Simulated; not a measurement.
Base system: CdGeAs$_{2}$ in the chalcopyrite structure (space group I-42d, No. 122; a = 5.9812 Å, c = 11.2983 Å).

The values are results of plane-wave PAW DFT at the r2SCAN level (unnamed code 500 eV), no spin-orbit coupling, not measurements.

Before the change:

```
Property                                       Value
-----------------------------  ---------------------
Valence-band top at Γ          0.00, -0.23, -0.23 eV
Volume per atom                             25.26 Å³
Width of the top valence band                1.19 eV
```

The change: a hydrostatic pressure of 15 GPa.

Task: Estimate the effect on the electron mass, valence-band top at Γ, hole mass, volume per atom and width of the top valence band.

Result: The electron mass comes out as 1.2 mₑ along c, 0.25 mₑ across (at Γ); the valence-band top at Γ (three highest levels, from the VBM) becomes 0.00, -0.39, -0.39 eV (base: 0.00, -0.23, -0.23 eV); the hole mass comes out as 0.065 mₑ along c, 0.28 mₑ across (at Γ); the volume per atom drops by 3.886 Å³, from 25.26 Å³ to 21.38 Å³; the width of the top valence band increases by 0.42 eV (1.19 eV → 1.61 eV).

The levels and masses belong to the bands next to the band gap. Load acts through the strain it causes; cell and atoms are relaxed under it. Masses are band curvatures over ±0.01 Å⁻¹ around the edge. Stability against distortions was not tested. Competing high-pressure phases were not computed.
